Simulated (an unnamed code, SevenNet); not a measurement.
For Ge (P6₃/mmc, No. 194, 4 atoms in the cell; start mp-1007760; another form than the element's usual one), the machine-learned potential SevenNet-l3i5 (trained on PBE and PBE+U data) gives:

| Quantity | Result |
|---|---|
| equilibrium lattice constant a | 4.074 Å |
| lattice parameter c | 6.648 Å |

### Question
What does r²SCAN+rVV10 in the unnamed code (PAW) give for the same quantities?

### Answer

- lattice constant a: 3.980 Å (shrinks by 2.3 %)
- lattice parameter c: 6.579 Å (falls by 1.0 %)

Changes are worked out from the printed values.

Unless a cell is named, each level is at its own relaxed cell (SevenNet-l3i5 23.89, r²SCAN+rVV10 22.57 Å³/atom).

Caveats: the relaxation could not lower the start's symmetry, so the cell can be a saddle point above a distorted one (SevenNet-l3i5). The unnamed code's density-functional and Hartree–Fock values are scalar-relativistic unless marked +SOC, with PAW data made under PBE.

A start named mp-… is a Materials Project structure, which need not be a measured phase.

The unnamed code is a quantum-chemistry and plane-wave program.
